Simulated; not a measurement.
fcc Pd (0 0 1) on zinc-blende GaAs (0 0 1) (film strained to the substrate, started from cuts of the bulks and a machine-learned relaxation)

A periodic stack without vacuum, fcc Pd (0 0 1) on zinc-blende GaAs (0 0 1) (film strained to the substrate, started from cuts of the bulks and a machine-learned relaxation): substrate slab As6Ga5, film Pd12, surface cells [[1, 0], [1, 1]] and [[0, -1], [2, 1]], film strained by +3.0 and +3.0 %, outermost planes As/As and Pd/Pd as cut, which need not be the usual terminations and can put a slab off its formula.

The start was prepared with a machine-learned potential, and the result is one local minimum, with the in-plane cell held and forces under 0.04 eV/Å; the film can end far from its bulk form.

Calculation: PBE (plane waves to 420 eV, PAW). No spin–orbit coupling; the runs are not spin-polarised; PBE gaps are too small against experiment. Its k-point mesh 8×8×1, Fermi–Dirac width 0.05 eV.

| Property | Value |
|---|---|
| interface area | 16.5 Å² |
| period | 26.98 Å |
| gaps between the outermost planes at the two interfaces | 1.39 and 1.40 Å |
| As–Pd contacts across the interfaces within 1.22 times the sum of covalent radii | 8, mean 2.49 Å |
| Ga–Pd contacts across the interfaces within 1.22 times the sum of covalent radii | 2, mean 2.99 Å |
| estimate of the barrier | withheld, since the Fermi level falls at or inside a band of the host, which a slab this thin can't settle |

```
Ga5Pd12As6
1.0
    4.06213     0.00133     0.07567
    0.00070     4.06138    -0.12482
    1.50833     0.83711    27.00073
As Ga Pd
6 5 12
Direct
  0.11723   0.44407   0.13002
  0.67177   0.94395   0.02048
  0.00976   0.44455   0.34358
  0.56373   0.94405   0.23690
  0.90025   0.44464   0.55991
  0.45593   0.94487   0.45041
  0.09013   0.94393   0.18356
  0.64345   0.44389   0.07702
  0.98253   0.94446   0.39688
  0.53605   0.44384   0.29022
  0.42846   0.44481   0.50339
  0.33774   0.94439   0.68609
  0.83848   0.44441   0.68451
  0.87457   0.94447   0.61157
  0.37336   0.44452   0.61433
  0.26896   0.94435   0.82453
  0.76853   0.44432   0.82541
  0.80335   0.94434   0.75532
  0.30328   0.44435   0.75537
  0.19734   0.94416   0.96868
  0.69863   0.44406   0.96611
  0.73360   0.94429   0.89564
  0.23432   0.44431   0.89436
```
